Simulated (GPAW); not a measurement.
# Quick settings and what they miss: InSe (P6_3/mmc, 8 atoms in the cell)

Self-consistent single point.

```xyz
8
Lattice="3.9577 0.0000 0.0000 -1.9788 3.4274 0.0000 0.0000 0.0000 17.0659" Properties=species:S:1:pos:R:3 pbc="T T T"
In     0.0000     2.2850     5.6369
In     1.9788     1.1425    11.4291
In     1.9788     1.1425    14.1698
In     0.0000     2.2850     2.8961
Se     0.0000     2.2850    10.1938
Se     1.9788     1.1425     6.8721
Se     1.9788     1.1425     1.6609
Se     0.0000     2.2850    15.4051
```

Method of the run: PBE, GPAW PAW datasets PBE (gpaw-data 1.0.1) (plane waves; GPAW).

Base settings: mode = pw; ecut = 600 eV; xc = PBE; kpts = 4 4 1; mesh shift (steps) = 0 0 0; occupations.name = methfessel-paxton; occupations.width = 0.05 eV; occupations.order = 0; nbands = -6; convergence.density = 1e-05 e/electron; convergence.bands = -4; symmetry.symmorphic = false.

Tight run (finer mesh or higher cutoff; not a proven limit): ecut: 600 eV → 840 eV; kpts: 4 4 1 → 6 6 2; convergence.density: 1e-05 e/electron → 2e-07 e/electron; convergence.energy: default → 1e-11 eV/electron; convergence.eigenstates: default → 1e-15. It gave top of the valence band (on the code's own zero) 4.71 eV; gap on the k-point mesh 0.70 eV; pressure 4.97 GPa; largest force (vector length) 0.696 eV/Å.

Quick runs, as changes from the base:
- A: the base itself
- B: ecut: 600 eV → 300 eV; kpts: 4 4 1 → 4 4 4; kpts_shift: 0 0 0 → 0.5 0.5 0.5; occupations.name: methfessel-paxton → marzari-vanderbilt; occupations.width: 0.05 eV → 0.5 eV; occupations.order: 0 → default
- C: ecut: 600 eV → 300 eV; kpts: 4 4 1 → 2 2 2; occupations.name: methfessel-paxton → fermi-dirac; occupations.width: 0.05 eV → 0.272 eV; occupations.order: 0 → default; convergence.density: 1e-05 e/electron → 0.0002 e/electron; convergence.energy: default → 1e-05 eV/electron; convergence.eigenstates: default → 1e-09
- D: kpts: 4 4 1 → 4 4 4; occupations.name: methfessel-paxton → fermi-dirac; occupations.width: 0.05 eV → 0.272 eV; occupations.order: 0 → default; convergence.density: 1e-05 e/electron → 0.0002 e/electron; convergence.energy: default → 1e-05 eV/electron; convergence.eigenstates: default → 1e-09

Energies are extrapolated to zero smearing width, which holds to low order in the width alone.

Dashes: pressure of B, C, not trusted under the cutoff at which GPAW's stress was checked; time of C, under 30 s.

The count of work is k-points × plane waves × bands × iterations; it is no time. Core times come from one kind of shared machine and are given to one figure; runs under 30 s give none.

The starting cell comes from a database of computed structures (which also holds hypothetical and non-ambient phases and stackings), without a prior relaxation at this level. Its lattice was rescaled by a random factor within 2.5 % of one. In the base run, with a pressure of about 5 GPa the cell is away from its equilibrium volume at this level.

```csv
run,energy less tight (meV/atom),pressure less tight (GPa),largest miss in a force vector (eV/Å),count of work / tight,core time / tight (rough)
A,22.8,0.20,0.005,0.070,0.06
B,259.7,–,0.006,0.075,0.09
C,601.7,–,0.146,0.020,–
D,23.7,0.28,0.031,0.24,0.3
```

Among the runs at the tight run's level, the energy misses run from 22.8 to 601.7 meV/atom.

Left out of this page: 1 run of the series unsound by tests on forces, stress, charge or solver warnings; 1 run of the series outside the window shown, repeating another row's setting, or not comparable.
